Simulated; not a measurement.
Base system: PbI2 in the CdI2 type structure (space group P-3m1, No. 164).

```xyz
3
Lattice="4.5599 0.0000 0.0000 -2.2800 3.9490 0.0000 0.0000 0.0000 7.0539" Properties=species:S:1:pos:R:3 pbc="T T T"
Pb     0.0000     0.0000     0.0000
I      0.0000     2.6327     1.8814
I      2.2800     1.3163     5.1725
```

Cartesian axes are those of the cell as printed.

The values are results of an electronic-structure code, r2SCAN+rVV10, PAW, cutoff 500 eV, spin-orbit coupling left out, not measurements.

One thing is altered: every lattice vector is stretched by 1.84 %, atoms relaxed at fixed cell.

**Question.** Predict the stress tensor and what it implies for the stiffness.

**Answer.** Stress of the strained cell less that of the base (GPa, compression positive):
```
  -0.72    0.00    0.00
   0.00   -0.72    0.00
   0.00    0.00   -0.50
```

Then B = −ΔP/(ΔV/V₀) with ΔV/V₀ = 0.0562 gives secant stiffness values (nonlinear terms included at this strain): B (at held cell shape, above the free-shape value) ≈ 12 GPa.

As a check, the harmonic strain energy −½ V₀ Δσ:ε is 4.7 meV/atom; the computed energy rise is 5.1 meV/atom.

No phonon test of stability was made.
